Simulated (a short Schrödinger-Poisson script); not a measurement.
# Symmetric double-gate stack, ZrO2 on p-type Ge(111)

Stack: symmetric double-gate stack, ZrO2 on p-type Ge(111), at 300 K.

```csv
layer,material,thickness (nm),Na (cm⁻³)
1,ZrO2,3.7,-
2,Ge,7,3e16
3,ZrO2,3.7,-
```

The device is made up for the run: typed textbook-type constants, with dimensions and the other settings drawn at random. ZrO2: permittivity 25, conduction-band edge (eV) 1.4, gap (eV) 5.7, electron mass (mₑ) 0.3. Ge: permittivity 16, conduction-band edge (eV) 0, gap (eV) 0.664, Nv at 300 K (cm⁻³) 6e18.

Channel valleys (confinement mass, in-plane density-of-states mass, number): L1 1.59, 0.08, 1; L3 0.09, 0.34, 3. At the gates, both at one voltage, the conduction-band edge of layer 1 lies 1.5 eV − eVg above the Fermi level of the channel. Gaps are held at their typed values at every temperature. Mesh 0.03 nm at interfaces.

From a short Schrödinger-Poisson script (our own, NumPy): 1D Poisson equation in equilibrium, electrons quantum, Hartree (BenDaniel-Duke, 12 states a valley, the channel's in-plane mass for all, wave functions ending at the dielectric), parabolic valleys, classical holes, full ionisation, no traps, pinning or gate leakage.

```tsv
Vg (V)	electrons (cm⁻²)	C (μF/cm²)	L1 E0 (meV)	L1 E1 (meV)	L3 E0 (meV)	L3 E1 (meV)
-0.2	1.57e7	< 0.003	305.3	319.7	385.7	641.5
-0.15	1.08e8	< 0.003	255.3	269.7	335.7	591.5
-0.1	7.49e8	0.00473	205.3	219.8	285.7	541.5
-0.05	5.16e9	0.0324	155.4	169.8	235.9	491.6
0	3.46e10	0.211	106.1	120.5	186.6	442.2
0.05	2.02e11	1.05	60.1	74.2	140.6	395.9
0.1	7.77e11	2.72	23.8	36.7	104.3	358.5
0.15	1.85e12	4.10	-1.2	9.7	79.6	331.7
0.2	3.27e12	4.94	-19.2	-10.5	62.4	312.1
0.25	4.90e12	5.47	-33.4	-27.0	49.6	296.6
0.3	6.67e12	5.83	-45.9	-41.4	39.5	283.7
0.35	8.53e12	6.09	-57.5	-54.5	31.1	272.5
0.4	1.05e13	6.29	-68.8	-66.8	23.9	262.5
0.45	1.24e13	6.44	-79.9	-78.6	17.6	253.3
0.5	1.45e13	6.56	-91.0	-90.2	12.0	244.8
0.55	1.65e13	6.67	-102.0	-101.5	6.9	236.9
0.6	1.86e13	6.76	-113.0	-112.7	2.1	229.4
0.65	2.08e13	6.83	-124.0	-123.8	-2.3	222.2
0.7	2.29e13	6.90	-135.0	-134.8	-6.4	215.3
0.75	2.51e13	6.96	-145.9	-145.8	-10.3	208.7
0.8	2.72e13	7.02	-156.8	-156.8	-14.0	202.3
```

Subbands count from the Fermi level. The capacitance is that of both gates.

Only the L valleys are kept; under strong confinement the Δ valleys of Ge fill too.
